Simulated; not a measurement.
## Amorphous germanium oxide (Ge20O40)

It comes from a melt-quench run on a machine-learned potential (CHGNet), relaxed afterwards by DFT. O atoms were pushed apart under 1.9 Å during the dynamics, to hinder bonds among them. The hot cell started wider than the set density and was brought back towards it in steps. It is the lowest in DFT energy of 2 quenches. It is a model cell: composition and starting density were chosen by hand, and all elements were melted together. No dispersion term was used. It was annealed in between by ab initio MD, 161 steps of 2.0 fs from 1265 K.

Methods: PBE, scalar-relativistic without spin-orbit coupling; r2SCAN, scalar-relativistic without spin-orbit coupling. Geometry, pressure, stress and energy are those of the PBE run. Its sampling: a 2×2×2 Γ-centred mesh; Fermi-Dirac width 0.02 eV; no spin polarisation. Other functionals are single points at the zone centre (r2SCAN at 500 eV), free to take moments where seeds were set. At PBE the levels at the filled edge of the gap are localised (band-tail or defect states), and the nearest spread-out levels lie 2.9 eV apart at the zone centre.

| Property | Value |
|---|---|
| Number of atoms in the cell | 60 |
| Density (volume relaxed, without dispersion) | 3.48 g/cm³ |
| Volume per atom | 16.64 Å³ |
| Pressure on a 2×2×2 Γ-centred mesh | 0.01 GPa |
| Largest force and stress component on that mesh (the relaxation ran on the zone centre alone) | 0.04 eV/Å and 0.0 GPa |
| Energy relative to quartz-type GeO2 (lowest mix at this level among the phases computed, not always the ambient ones) | 0.083 eV/atom |
| Level gap on a 2×2×2 Γ-centred mesh (PBE) | 2.35 eV |
| Level gap at the zone centre (PBE) | 2.35 eV |
| Level gap at the zone centre (r2SCAN) | 2.93 eV |

Bonds are counted up to Ge-Ge 2.81 Å, Ge-O 2.34 Å, O-O 1.58 Å. Two cations that share two anions don't count as bonded, nor two that share one unless they lie closer than Ge-Ge 2.57 Å.

* **Mean coordination of Ge by anions**: 4.15 (17 with 4, 3 with 5)
* **Mean coordination of O**: 2.08 (37 with 2, 3 with 3)
* **Mean Ge-O bond**: 1.794 Å (spread 0.074 Å, 83 counted)
* **Bond angle at Ge**: mean 108.6°, spread 12.6°

Its density started from a set value of 3.51 g/cm³. Cooling (nominally 170 K/ps over its main leg) ran many orders faster than in experiment, which tends to leave more defects and strain. One small periodic cell is one sample of the glass; other quenches scatter about these values. Volume and shape were free in the relaxation.
